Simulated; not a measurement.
A junction of AlN and GaN (wurtzite type) with the (10-10) plane, the lattice of AlN, plain interfaces has a valence offset of +0.85 eV and a conduction offset of -1.32 eV (GaN less AlN; cell of 4/4 layers).

Plane-wave PAW runs of the program at 420 eV without spin–orbit coupling: superlattices relaxed at PBE give the line-up of the potential, and HSE06 the edges of the strained bulks, on coarser meshes and at the points of PBE's edges. Conduction edges are the lowest valleys, and lattices are PBE's, which mostly lie over measured ones. Materials are held in the type named, stable or not, and perovskites are cubic and untilted by symmetry.

The pair is picked from cases where an offset moves by 0.05 eV or more; larger jumps than 0.2 eV per 1 % of strain, or 0.6 eV, are left out as doubtful line-ups.

Task: How do they change on going to the lattice of GaN, all else kept?

Result: The valence offset moves by -0.21 eV to +0.64 eV, and the conduction offset moves by +0.13 eV to -1.19 eV.
